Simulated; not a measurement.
W2C, response to strain

The reference is a model cell of W2C, built from the CdI2 prototype with C on the Cd site (space group P-3m1, No. 164). Other orderings of the carbon atoms are not compared here.

```yaml
crystal:
  lattice:
    - [3.04152, 0.00000, 0.00000]
    - [-1.52076, 2.63404, 0.00000]
    - [0.00000, 0.00000, 4.64726]
  atoms:
    - { symbol: C, position: [0.00000, 0.00000, 0.00000] }
    - { symbol: W, position: [0.33333, 0.66667, 0.25452] }
    - { symbol: W, position: [0.66667, 0.33333, 0.74548] }
```

Cartesian axes are those of the cell as printed.

Strains are applied to the cell and any free atomic positions relax; under biaxial strain the out-of-plane vector relaxes too; under stress the whole cell relaxes.

All numbers come from DFT with r2SCAN+rVV10, PAW potentials and a 500 eV plane-wave cutoff, no SOC.

Notes on the quantities. pressure: mean of the normal stresses, compression positive.

| change | pressure | shortest interatomic distance |
|---|---|---|
| base | 0.0 GPa | 2.117 Å |
| biaxial strain −1.35 %, plane normal [001], relaxed out of plane | ? | 2.114 Å |
| biaxial strain −0.53 %, plane normal [001], relaxed out of plane | ? | 2.115 Å |
| biaxial strain −0.34 %, plane normal [001], relaxed out of plane | 1.0 GPa | 2.116 Å |
| biaxial strain +2.11 %, plane normal [001], relaxed out of plane | -6.4 GPa | ? |
| isotropic strain +1.88 % | ? | 2.148 Å |
| isotropic strain +4.03 % | -30.5 GPa | 2.179 Å |
| isotropic strain +5.35 % | -36.4 GPa | 2.196 Å |
| uniaxial strain ε_xx = −4.90 % | 18.6 GPa | 2.085 Å |
| uniaxial stress, 1 GPa tension along x | – | 2.117 Å |

Task: What belongs in the blanks?

Result: 
- biaxial strain −1.35 %, plane normal [001], relaxed out of plane, pressure: 3.7 GPa
- biaxial strain −0.53 %, plane normal [001], relaxed out of plane, pressure: 1.5 GPa
- biaxial strain +2.11 %, plane normal [001], relaxed out of plane, shortest interatomic distance: 2.130 Å
- isotropic strain +1.88 %, pressure: -16.7 GPa

Without a gap, meshes like the base's 18×18×10 leave anisotropic stresses uncertain by several tenths of a GPa, and small strain energies with them. Stability under load was not tested beyond the relaxation. All final runs are without spin polarisation.
